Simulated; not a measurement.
Results of PBEsol (PAW) for TiO₂ (C2/m, No. 12, 12 atoms in the cell; start mp-554278; a measured phase of this formula has another space group).

Numerical settings: plane-wave cutoff 520 eV, 10×10×6 k mesh (along the axes of the cell as run), Fermi–Dirac smearing 0.01 eV, no spin polarisation, scalar-relativistic PAW data made under PBE.

Cell (relaxed at this level):

```
TiO2
1.0
    6.07994    -1.86512     0.00030
    6.07994     1.86512     0.00030
   -1.90495     0.00000     6.24827
Ti O
4 8
Direct
  0.80490   0.80490   0.71630
  0.19510   0.19510   0.28370
  0.10091   0.10091   0.70851
  0.89909   0.89909   0.29149
  0.05829   0.05829   0.36988
  0.94171   0.94171   0.63012
  0.63821   0.63821   0.70511
  0.36179   0.36179   0.29489
  0.13381   0.13381   0.00348
  0.86619   0.86619   0.99652
  0.73623   0.73623   0.34825
  0.26377   0.26377   0.65175
```

**Question.** Give the computed band gap and smallest direct gap on the k points sampled.

**Answer.** 
band gap: 2.81 eV (indirect)
smallest direct gap on the k points sampled: 3.01 eV

The result took very roughly 4 core-minutes.

A start named mp-… is a Materials Project structure, which need not be a measured phase.
